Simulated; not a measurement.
## Worked energetics: beta-cristobalite SiO2(111) with single silanols

System: beta-cristobalite SiO2(111) with single silanols in a 10.3 x 10.3 Å surface cell, sampled on 1x1x1. Computed with PBE-D3(BJ) (plane waves to 420 eV, PAW). The slab states were run without spin polarisation. Energies are electronic; tops by NEB or saddle search, between relaxed ends that need not be the lowest states, on an unconverged cell and mesh. A partial Hessian shows a single imaginary mode at the top, within the atoms moved.

Consider this step: TMG exchanges a ligand with a surface O-H group and alkane forms.

The adsorption energy of TMG at the start, against the free TMG and the surface before it arrives, is -0.76 eV.

Total energies of the cell in eV (only differences have meaning):

```tsv
state	energy (eV)
start	-33193.900
top of the barrier	-33193.221
end	-33194.670
```

Work out the barrier, the reaction energy, the back barrier, whether reaction or desorption wins, the rate at 673 K and the temperature at which it reaches one per second, for an assumed prefactor of 1e13 per second.

Barrier = -33193.221 - (-33193.900) = 0.68 eV. Reaction energy = -33194.670 - (-33193.900) = -0.77 eV. Back barrier = -33193.221 - (-33194.670) = 1.45 eV.
Against the free TMG and the slab the top lies at adsorption energy + barrier = -0.76 + 0.68 = -0.08 eV, about level with the separated reactants.
With equal prefactors, reaction over desorption at 673 K = exp((0.76 - 0.68) / 0.0580) = about 10^0.6; desorption usually has the larger prefactor, which lowers this ratio.
With an assumed prefactor of 1e13 per second, the rate at 673 K (kT = 0.0580 eV) is 1e13 x exp(-0.68 / 0.0580) = about 10^7.9 per second, and it reaches one per second at T = 0.68 / (8.617e-5 x ln 1e13) = about 260 K. A hydrogen atom moves in this step, so zero-point energy and tunnelling, left out here, usually make it faster, above all at low temperature.

Here TMG is trimethylgallium. The cristobalite slab is an idealised model of a hydroxylated silica surface, not a relaxed bulk phase.
